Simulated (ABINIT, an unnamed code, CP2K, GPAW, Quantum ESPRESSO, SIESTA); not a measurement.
ZnGa₂Te₄ (I-4, 7 atoms in the cell) computed with different codes at matched settings

Self-consistent single point, at a second geometry (lattice scaled by 0.98). First geometry:

```
CELL_PARAMETERS angstrom
     -2.98221     2.98221     5.91281
      2.98221    -2.98221     5.91281
      2.98221     2.98221    -5.91281
ATOMIC_POSITIONS crystal
  Zn 0.00000 0.00000 0.00000
  Ga 0.50000 0.50000 0.00000
  Ga 0.25000 0.75000 0.50000
  Te 0.39751 0.89436 0.02697
  Te 0.10564 0.13261 0.50315
  Te 0.86739 0.37054 0.97303
  Te 0.62946 0.60249 0.49685
```

Shared settings, as the unnamed code writes them: kpoints.mp_grid.grid = 3 3 3; scf.occupations.method = fixed. Potentials and cutoffs stand in the table.

| code | model | ΔF from the first geometry (meV/atom) | pressure (GPa) | largest force (eV/Å) | gap on the mesh (eV) | cutoff |
|---|---|---|---|---|---|---|
| GPAW | LDA (Perdew-Wang 92), GPAW PAW datasets LDA (gpaw-data 1.0.1) | 0.8 | 1.77 | 0.449 | 1.226 | 800 eV |
| SIESTA | LDA PW92, numerical atomic orbitals TZP, PseudoDojo LDA standard norm-conserving potentials (rewritten from UPF to PSML) | 9.3 | 2.69 | 0.672 | 1.237 | grid 350 Ry |
| unnamed code | LDA (PW92), PAW files made with PBE | 2.0 | 1.82 | 0.434 | 1.214 | 420 eV |
| Quantum ESPRESSO | LDA (PZ), GBRV 1.5 ultrasoft (LDA) pseudopotentials | 4.6 | 2.00 | 0.498 | 1.190 | 50 Ry |
| ABINIT | LDA (PW92), PAW (JTH v2.0 LDA PAW) | 3.0 | 1.96 | 0.464 | 1.200 | 60 Ry |
| CP2K | LDA (Pade form), GPW, DZVP-MOLOPT-SR-GTH basis, GTH-PADE potentials (GTH_POTENTIALS) | 10.0 | 2.68 | 0.503 | 1.269 | grid 600 Ry |

Gaps are read on the mesh.

On the unnamed code's run: spin-orbit coupling is off.

The spread over the programs that give each value: ΔF from the first geometry within 9.2 meV/atom; pressure within 0.92 GPa; largest force within 0.238 eV/Å; gap on the mesh within 0.079 eV.

SIESTA and CP2K use small atom-centred bases, whose incompleteness enters pressures, forces and empty levels differently from a plane-wave cutoff. The unnamed code's pressure is given at a fixed set of plane waves, as the other plane-wave codes print theirs; with its correction for the finite basis it is 1.86 GPa. The same LDA comes in different parametrisations, which differ slightly. In the force vectors, SIESTA (by 0.210) lies more than 0.08 eV/Å from the median of the plane-wave programs.

The starting cell comes from a database of computed structures (which also holds hypothetical and non-ambient phases and stackings), without a prior relaxation at this level. Its lattice was rescaled by a random factor within 2.5 % of one. For this run, on top of that: lattice scaled by 0.98.

Keys are those of the unnamed code.
